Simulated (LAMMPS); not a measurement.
LAMMPS 22 Jul 2025, classical MD, BKS: SiO2, 24000 atoms.

```text
units metal
atom_style charge
read_data unit.data
replicate 10 10 10
pair_style buck/coul/long 10.0
pair_coeff 1 1 0.0 1.0 0.0
pair_coeff 1 2 18003.7572 0.205205 133.5381
pair_coeff 2 2 1388.7730 0.362319 175.0
kspace_style pppm 0.0001
velocity all create 3000 4928 dist gaussian loop geom
fix 1 all nve
fix 2 all langevin 1500 1500 0.04 9876 zero yes
timestep 0.001
thermo 100
run 300
reset_timestep 0
write_restart start.rst
```

```text
read_restart start.rst
pair_style buck/coul/long 10.0
pair_coeff 1 1 0.0 1.0 0.0
pair_coeff 1 2 18003.7572 0.205205 133.5381
pair_coeff 2 2 1388.7730 0.362319 175.0
kspace_style pppm 1e-06
neighbor 2.0 bin
neigh_modify every 1 delay 0 check yes
fix 1 all nve
timestep 0.001
thermo_style custom step temp pe etotal press
thermo_modify format float %.10g
thermo 100
group probe id 1:48
dump probe probe custom 1000000 forces.txt id fx fy fz
dump_modify probe sort id format float %.8g
run 500
```

```bash
# ahead of the timed run: OMP_NUM_THREADS=1 mpirun -np 48 lmp -in in.warm -log none -nocite
OMP_NUM_THREADS=1 mpirun -np 64 lmp -in in.lmp -log log.lammps -nocite
```

Machine: one whole node, Arm Neoverse V2, 96 cores on 1 socket, no SMT, 1 L3 cache group; 94 cores' worth of CPU time may be used.

On 64 ranks this takes 8.7 s. Times are wall-clock medians of two to five runs, from launch to exit, with nothing else on the machine. Unless noted, each process is bound to its own block of adjacent cores. The times hold for this build (PyPI wheel: MPICH, OPENMP and OPT packages). Scratch files lie in a memory file system. A preparatory run goes ahead and isn't timed.

Problem. Make this run faster without changing its result beyond 1.0 meV/atom in energy, 10 meV/Å in forces on 48 atoms, 0.20 meV an atom in drift of the total energy. Keep to 64 cores.

Solution. One answer among several that fit: going from kspace_accuracy = 1e-06 to kspace_accuracy = 0.0001, the fastest among the values tried that keep the result.

```diff
-kspace_style pppm 1e-06
+kspace_style pppm 0.0001
```

Time: 8.7 s to 1.3 s (6.6× as fast). The k-space grid goes from 150×150×150 to 54×54×54 and Kspace from 7.6 to 0.38 s. As resolved by the program: k-space grid 150 150 150 against 54 54 54. These two results differ by: energy 0.34 meV/atom, forces on 48 atoms 4.9 meV/Å, drift of the total energy 0.0071 meV an atom. Others tried: kspace_accuracy = 1e-05 (2.5 s). 1 further setting of this study gave no repeated timing (cut by our limit, run once, or disturbed).
